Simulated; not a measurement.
BN (monolayer of hexagonal BN), cut as (7,0) nanotube; geometry relaxed with PBE. The relaxation kept the symmetry of its start, so a lower minimum of less symmetry isn't excluded. With PBE run with an electronic-structure code the gap on the k-mesh of the run is 3.35 eV. k-points: Γ-centred 1×1×11 mesh; occupations: Fermi-Dirac, 0.020 eV; spin polarisation not allowed. Scalar-relativistic, no spin-orbit coupling.

**Question.** What gap does the program with HSE06 give on the same geometry and mesh?

**Answer.** 4.69 eV, wider by 1.33 eV.
